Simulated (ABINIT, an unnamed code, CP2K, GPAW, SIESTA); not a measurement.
**One structure in several programs: Li₂O (Fm-3m, 3 atoms in the cell)**

Band-structure calculation.

```yaml
crystal:
  lattice:
    - [0.00000, 2.28078, 2.28078]
    - [2.28078, 0.00000, 2.28078]
    - [2.28078, 2.28078, 0.00000]
  atoms:
    - { symbol: Li, position: [0.75000, 0.75000, 0.75000] }
    - { symbol: Li, position: [0.25000, 0.25000, 0.25000] }
    - { symbol: O, position: [0.00000, 0.00000, 0.00000] }
```

Shared settings, as the unnamed code writes them: kpoints.mp_grid.grid = 6 6 6; scf.occupations.method = fermi_dirac; scf.occupations.width = 0.02 eV. Potentials and cutoffs stand in the table.

```
code                                                                                                                      model  gap along the path (eV)  smallest direct gap (eV)       cutoff
------  -----------------------------------------------------------------------------------------------------------------------  -----------------------  ------------------------  -----------
GPAW                                                                               PBE, GPAW PAW datasets PBE (gpaw-data 1.0.1)                     5.04                      5.53       900 eV
ABINIT                                                 PBE, norm-conserving pseudopotentials (PseudoDojo nc-sr-05 PBE standard)                     5.08                      5.57      1143 eV
CP2K                                                    PBE, GPW, DZVP-MOLOPT-SR-GTH basis, GTH-PBE potentials (GTH_POTENTIALS)                     5.29                      5.50  grid 450 Ry
unnamed                                                                                                          PBE, PAW files                     5.07                      5.55      default
SIESTA  GGA PBE, numerical atomic orbitals TZP, PseudoDojo PBE standard norm-conserving potentials (rewritten from UPF to PSML)                     5.18                      5.51  grid 300 Ry
```

The spread over the programs that give each value: gap along the path within 0.25 eV; smallest direct gap within 0.07 eV.

CP2K and SIESTA use small atom-centred bases, whose incompleteness enters pressures, forces and empty levels differently from a plane-wave cutoff.

In the gap along the path, CP2K stands apart from the plane-wave programs.

The starting cell comes from a database of computed structures (which also holds hypothetical and non-ambient phases and stackings), without a prior relaxation at this level. Its lattice was rescaled by a random factor within 2.5 % of one.

Left out of this page: Quantum ESPRESSO, Elk and FLEUR (not drawn, or without a comparable value).

Keys are those of the unnamed code.
